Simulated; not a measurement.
**Worked sum: energy of the reaction between neutral defects in TaN (rock salt, Fm-3m)**

Subject: the energy of the reaction between neutral defects in TaN (rock salt, Fm-3m). Reaction: cell B → cell A + Ta (bcc). The sign is products less reactants.

A: a supercell of 64 sites of TaN (rock salt, Fm-3m) with H on a Ta site (1 N at 1.03 Å); atoms over 4.5 Å from these centres sit 0.13 Å off their sites on average, so the host itself has distorted; partly filled levels (a metallic host or states in the gap) with PBE; spin state with PBE: run without spin.

B: a supercell of 64 sites of TaN (rock salt, Fm-3m) with H off the lattice sites (4 Ta at 1.83 Å and 4 N at 2.10 Å); atoms over 4.5 Å from these centres sit 0.15 Å off their sites on average, so the host itself has distorted; partly filled levels (a metallic host or states in the gap) with PBE; an odd number of electrons; spin state with PBE: no moments.

Setting: static, neutral cells (PAW) whose structures rest at the PBE level. The program runs with its default PAW set. Other levels take these structures. The lattices are those relaxed with PBE, so at other levels the solids can be strained, which adds to the spread. Larger cells are relaxed from a start prepared with the learned potential CHGNet, on a coarser mesh till forces fall under 0.03 eV/Å, which some starts already meet. A D4 dispersion term was computed beside r2SCAN and is taken off here; LDA was run without one. The PAW files were made for PBE and serve at the other functionals too. Space groups of crystals are read within 0.01 Å. Spin-orbit coupling is left out. The host distorts throughout a defect's cell, so the value holds the energy of that distortion too. Cell A has symmetry P4mm within 0.02 Å and got no random move, so less symmetric positions, which may lie lower, weren't tried. Cell B has symmetry P-43m within 0.02 Å and got no random move, so less symmetric positions, which may lie lower, weren't tried.

Total energies of the cells in eV, at zero smearing width. They compare only within one column; the weights balance every element.

```csv
cell,atoms,weight,r2SCAN,LDA
A: TaN:H_Ta,64,+1,-320669.61035,-312211.42018
B: TaN:H_i,65,−1,-330612.96389,-321894.20842
Ta (bcc),1,+1,-9944.31688,-9682.56812
```

r2SCAN: (-320669.61035) − (-330612.96389) + (-9944.31688) = -0.963 eV.

LDA: (-312211.42018) − (-321894.20842) + (-9682.56812) = 0.220 eV.

What follows from the r2SCAN value: Per mole of the reaction as written, -0.963 eV × 96.485 = -92.9 kJ.
